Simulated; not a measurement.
The slab is alpha-Al2O3(0001), fully hydroxylated, (sqrt3 x sqrt3)R30 cell, 3 oxygen layers, lowest OH layer fixed; cell 8.3 x 8.3 Å at 120°; about 4 Å thick over the host's atoms, 18 atoms held. Calculation: PBE-D3(BJ) (plane waves to 420 eV, PAW). k mesh 1 x 1 x 1. The slab states were run without spin polarisation. Slab thickness, cell and mesh are as stated and are not converged limits. Energies are static: no zero-point or thermal part. Each state was relaxed from one prepared geometry.

End state of this step: H2O attacks the fragment of SiCl4 (once exchanged) and HCl forms. Atoms near the product:

```csv
atom,x (Å),y (Å),z (Å)
O(1),-1.757,2.849,6.192
O(5),-1.580,0.054,6.152
O(7),-4.034,1.274,6.152
Al(9),-2.443,1.408,5.301
H(48),0.714,1.185,7.075
H(49),-0.779,2.836,6.247
H(50),-3.143,-1.285,6.248
H(52),-5.906,0.206,7.018
H(53),-1.482,0.209,7.108
H(55),-4.567,2.085,6.200
H(56),0.269,-1.228,7.078
Si(a0),-3.942,4.161,8.080
Cl(a2),-1.936,0.593,9.290
Cl(a3),-5.487,5.169,9.053
Cl(a4),-2.254,4.884,9.047
O(b0),-4.127,2.601,8.629
H(b1),-2.844,1.437,8.809
H(b2),-4.514,2.578,9.520
```

### Question
What energy does it take to move HCl into the gas, one a cell, with the surface relaxed behind it, and what are its closest contacts before it leaves?

### Answer
0.50 eV. Its closest contacts to the rest of the cell: H(b1)...O(b0) 1.74 Å, H(b1)...H(b2) 2.14 Å, Cl(a2)...H(53) 2.26 Å.
